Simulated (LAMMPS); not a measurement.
Consider Mo (bcc), 1024 atoms, at 1740 K and 0 GPa, heated as the crystal in molecular dynamics.

Model: classical MD, pair style meam, file MoCoNiVFeAlCr_2nn.meam, run in LAMMPS.

Starting crystal:

```
Mo
1.0
    3.15000     0.00000     0.00000
    0.00000     3.15000     0.00000
    0.00000     0.00000     3.15000
Mo
2
Direct
  0.00000   0.00000   0.00000
  0.50000   0.50000   0.50000
```

Task: Estimate the state found, the first peak of g(r), the coordination number, the mean frequency of the velocity spectrum, the volume per atom for this model.

Result: state found: crystal; no diffusion seen in 30 ps; first peak of g(r): 2.74 Å, height 4.0; coordination number: 14.0 (counted to 3.86 Å); mean frequency of the velocity spectrum: 6.4 THz; volume per atom: 16.166 ± 0.001 Å³.
